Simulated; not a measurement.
Symmetric slabs, relaxed from ideal cuts in 1x1 cells, of elemental solids: work function (eV) by functional, in the program (plane waves, PAW). All structures are PBE's; the other columns are single points with references at the same level. No spin-orbit coupling, Hubbard U or dispersion.

```csv
system,PBE,LDA,PBEsol,RPBE,r2SCAN
"bcc W (210), ideal cut with outer spacing 0.71 Å",4.29,4.58,?,4.14,4.29
"hcp Cd (11-20), ideal cut with outer spacing 1.52 Å",4.01,4.35,4.11,3.85,4.07
"bcc W (111), ideal cut with outer spacing 0.92 Å",4.12,4.41,4.22,3.98,4.16
"hcp Ru (11-21), ideal cut with outer spacing 0.65 Å",4.38,4.74,4.49,4.22,4.37
"bcc Fe, ferromagnetic (100), ideal cut with outer spacing 1.42 Å",3.91,4.30,4.00,3.74,–
"bcc W (211), ideal cut with outer spacing 1.30 Å",4.31,4.60,4.40,4.17,4.32
"hcp Tl (10-10), ideal cut with outer spacing 1.03 Å",3.52,3.86,3.62,?,3.53
"hcp Ru (21-32), ideal cut with outer spacing 0.55 Å",4.52,?,4.63,4.35,?
"hcp Zr (11-20), ideal cut with outer spacing 1.62 Å",3.17,3.42,3.23,3.03,3.12
"hcp Ru (10-12), ideal cut with outer spacing 0.53 Å",4.53,4.88,4.64,4.35,4.50
"hcp Co, ferromagnetic (20-21), ideal cut with outer spacing 0.17 Å",4.75,5.10,?,4.58,–
"hcp Co, ferromagnetic (10-10), ideal cut with outer spacing 0.72 Å",4.73,5.08,4.84,4.56,–
```

Question: Fill in the missing entries.

Answer: 
- bcc W (210), ideal cut with outer spacing 0.71 Å, PBEsol: 4.38
- hcp Tl (10-10), ideal cut with outer spacing 1.03 Å, RPBE: 3.36
- hcp Ru (21-32), ideal cut with outer spacing 0.55 Å, LDA: 4.87
- hcp Ru (21-32), ideal cut with outer spacing 0.55 Å, r2SCAN: 4.51
- hcp Co, ferromagnetic (20-21), ideal cut with outer spacing 0.17 Å, PBEsol: 4.86

The rows are a random draw from the class, without slabs that broke up, higher cuts of a face and adsorbates that left their site. Mean shift from PBE over these rows: LDA 0.33 eV (from 0.25 to 0.38, 12 rows); PBEsol 0.10 eV (from 0.07 to 0.11, 12 rows); RPBE -0.16 eV (from -0.17 to -0.14, 12 rows); r2SCAN 0.00 eV (from -0.05 to 0.05, 9 rows).

The program is an electronic-structure code.
